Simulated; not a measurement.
Consider BeSe in the zinc blende structure (space group F-43m, No. 216; a = 5.129 Å). Axes: x, y, z lie along the cube axes.

Method: PBEsol, PAW, 420 eV (no spin-orbit coupling).

Now apply this change: tensor shear ε_xy = +0.86 % (engineering shear γ = 0.0172), atoms relaxed at fixed cell.

Q: Predict the stress tensor and what it implies for the stiffness.

A: Stress of the strained cell less that of the base (GPa, compression positive):
```
   0.02   -1.16    0.00
  -1.16    0.02    0.00
   0.00    0.00    0.00
```

Then −Δσ/γ with γ = 2ε = 0.0172 gives relaxed-ion elastic constants: C66 ≈ 67 GPa.

No phonon test of stability was made.
